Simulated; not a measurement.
**Sn with two functionals, uniaxial strain ε_yy = −0.83 %**

The reference is Sn (space group I4_1/amd, No. 141; a = 5.9495 Å, c = 3.2137 Å; relaxed with 0.1 eV smearing). Axes: x, y, z lie along a, b, c of the conventional cell.

(Cell as relaxed with PBE.)

Levels (PAW): PBE (420 eV, no spin-orbit coupling); r2SCAN (500 eV, without spin-orbit coupling).

Each level relaxes its own structure.

| base | PBE | r2SCAN |
|---|---|---|
| volume per atom | 28.44 Å³ | 27.60 Å³ |
| lattice parameter a | 5.949 Å | 5.887 Å |
| band gap | zero | zero |

It is then changed as follows: uniaxial strain ε_yy = −0.83 %, all other strain components held at zero, atoms relaxed at fixed cell.

```json
[
 {"quantity": "stress (xx, yy, zz, yz, xz, xy; compression positive)", "PBE": "(0.5, 0.5, 0.3, 0.0, 0.0, 0.0) GPa", "r2SCAN": "(0.4, 0.7, 0.3, 0.0, 0.0, 0.0) GPa"},
 {"quantity": "largest internal atomic displacement", "PBE": "0.028 Å", "r2SCAN": "0.022 Å"},
 {"quantity": "energy relative to the base (free energy F)", "PBE": "+0.4 meV/atom", "r2SCAN": "+0.5 meV/atom"}
]
```

PBE's largest internal atomic displacement lies 0.006 Å above r2SCAN's. Neither level is exact; r2SCAN is the comparison here, not a measurement.

Whether these cells are dynamically stable was not tested.
